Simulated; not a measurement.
# Smallest direct gap on the k points sampled of antifluorite Rb2S at several levels of theory

No measured value is used here.

| level (code) | value (eV) |
|---|---|
| LDA+SOC | 2.24 |
| PBEsol+SOC | 2.44 |
| r²SCAN+SOC | 2.87 |
| G0W0@r²SCAN | 4.27 ± 0.01 |

Computed values are for a static lattice. Levels without +SOC have no spin–orbit coupling; where heavier elements are present it shifts gaps, mostly down, and can invert bands.  A ± on a computed value is a rough bar: the spread of its extrapolation, a floor set from checks against published values, or a statistical error. Values are at the measured cell. Cutoffs differ between the levels. The program's density-functional and Hartree–Fock values are scalar-relativistic unless marked +SOC, with PAW data made under PBE.

The program is a quantum-chemistry and plane-wave code.
